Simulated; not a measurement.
CdS under load (space group P6_3mc), PBEsol with spin-orbit coupling, rigid bands. Condition of this run: hydrostatic pressure 2 GPa (the target of the relaxation). Band gap 1.15 eV, N_c = 1.18e18 cm⁻³ and N_v = 4.23e19 cm⁻³ at 300 K, conductivity masses along z (a = (4.08, 0.00, 0.00) Å; b = (-2.04, 3.53, 0.00) Å; c = (0.00, 0.00, 6.64) Å) of 0.131 mₑ (electrons) and 1.47 mₑ (holes). Take k_BT = 0.02585 eV.

Q: Find the intrinsic carrier density and the intrinsic Fermi level.

A: n_i = √(N_c N_v) exp(−E_g/2k_BT) = 7.06e18 × exp(−22.24) = 1.5e9 cm⁻³. The level lies (k_BT/2) ln(N_v/N_c) = 46 meV from mid-gap (positive towards the conduction band). Each 0.1 eV added to the gap lowers n_i by a factor of 6.9.

Q: What thermal injection velocity √(2k_BT/πm) limits a ballistic channel along the direction named?

A: 1.49e7 cm/s for electrons and 4.44e6 cm/s for holes, a ratio of √(m_h/m_e) = 3.35, for dilute carriers.

Q: What built-in voltage has an abrupt junction with N_A = 1e16 and N_D = 1e17 cm⁻³, all dopants ionised?

A: V_bi = E_g/e − (k_BT/e) ln(N_c N_v/(N_A N_D)) = 1.15 − 0.02585 × 10.82 = 0.87 V, for the computed gap.

Rigid bands with the computed gap; masses take one relaxation time for all states.
